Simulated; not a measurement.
Take a 12-atom supercell of K in the bcc (W type) structure (space group Im-3m, No. 229) at its relaxed geometry as the base.

```xyz
12
Lattice="-5.2123 5.2123 5.2123 5.2123 -5.2123 5.2123 7.8185 7.8185 -2.6062" Properties=species:S:1:pos:R:3 pbc="T T T"
K      0.0000     0.0000     0.0000
K      2.6062    -2.6062     2.6062
K     -2.6062     2.6062     2.6062
K      0.0000     0.0000     5.2123
K      2.6062     2.6062     2.6062
K      5.2123     5.2123     0.0000
K      5.2123     0.0000     5.2123
K      7.8185     2.6062     2.6062
K      0.0000     5.2123     5.2123
K      2.6062     7.8185     2.6062
K      2.6062     2.6062     7.8185
K      5.2123     5.2123     5.2123
```

Level of theory: PBEsol, without spin-orbit coupling.

For the base:

| Quantity | Result |
|---|---|
| Mean distance from the defect site to its nearest host atoms | 4.51 Å |
| Pressure | 0.01 GPa |

Perturbation: one K atom is replaced by Rb, atoms relaxed at fixed cell, starting from a slightly rattled geometry.

**Question.** What happens to the largest displacement of a host atom from its site in the perfect cell?

**Answer.** The largest displacement of a host atom from its site in the perfect cell is 0.06 Å.

**Question.** What happens to the mean distance from the defect site to its nearest host atoms?

**Answer.** The mean distance from the defect site to its nearest host atoms goes up by 0.024 Å (4.51 Å → 4.54 Å).

**Question.** Predict the new pressure.

**Answer.** The pressure goes up from 0.01 GPa to 0.08 GPa: Rb is larger than K, and the cell is held fixed.

The cell is small, so the values are those of an ordered compound at a high defect concentration; dilute-limit values will differ. The defect cell is not spin-polarised.
